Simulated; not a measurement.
System: K₂HgO₂ (I4/mmm, No. 139, 5 atoms in the cell; start mp-5860). Method: PBEsol (plane waves, PAW).

Settings: plane-wave cutoff 500 eV, 14×14×14 k mesh, Fermi–Dirac smearing 0.05 eV, scalar-relativistic PAW data made under PBE.

Cell (relaxed at this level):

Space group I4/mmm (No. 139); a = b = 3.8911 Å, c = 13.8588 Å, α = β = γ = 90.00°

```
atom  site  symmetry       x       y       z
----  ----  --------  ------  ------  ------
K       4e       4mm  0.0000  0.0000  0.3305
Hg      2a     4/mmm  0.0000  0.0000  0.0000
O       4e       4mm  0.0000  0.0000  0.1416
```
(The calculation used a cell of 5 atoms; values per cell refer to that cell.)

Question: What does this level give for the band gap?

Answer: 
band gap: 2.17 eV (on the SCF k mesh)

Note: the relaxation could not lower the start's symmetry, so the cell can be a saddle point above a distorted one.

Spin–orbit coupling is not included.

Cost on a shared machine: roughly 6 core-minutes.

A start named mp-… is a Materials Project structure, which need not be a measured phase.
